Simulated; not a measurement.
**AlN: response to strain**

Start from AlN in the zinc blende structure (space group F-43m, No. 216).

```
AlN
1.0
    0.00000     2.18887     2.18887
    2.18887     0.00000     2.18887
    2.18887     2.18887     0.00000
Al N
1 1
Direct
  0.00000   0.00000   0.00000
  0.25000   0.25000   0.25000
```

Cartesian axes are those of the cell as printed.

Strains are applied to the cell and any free atomic positions relax; under biaxial strain the out-of-plane vector relaxes too.

Method: PBEsol, PAW, cutoff 420 eV, no spin-orbit coupling.

```csv
case,smallest direct gap,ratio −ε⊥/ε∥
base,4.06 eV,–
"biaxial strain −1.67 %, plane normal [111], relaxed out of plane",4.21 eV,0.37
"biaxial strain −1.25 %, plane normal [111], relaxed out of plane",4.18 eV,0.37
"biaxial strain −0.83 %, plane normal [111], relaxed out of plane",4.14 eV,0.37
"biaxial strain −0.42 %, plane normal [111], relaxed out of plane",4.10 eV,–
"biaxial strain +0.42 %, plane normal [111], relaxed out of plane",3.97 eV,–
"biaxial strain +0.83 %, plane normal [111], relaxed out of plane",3.88 eV,0.37
"biaxial strain +1.67 %, plane normal [111], relaxed out of plane",3.69 eV,0.37
"biaxial strain +2.08 %, plane normal [111], relaxed out of plane",3.60 eV,0.36
"biaxial strain +2.50 %, plane normal [111], relaxed out of plane",___,0.36
```

Problem. Fill in the withheld entries from the trend.

Solution. 
- biaxial strain +2.50 %, plane normal [111], relaxed out of plane, smallest direct gap: 3.51 eV

No phonon test of stability was made. This is not the structure that AlN has at room temperature and ambient pressure.
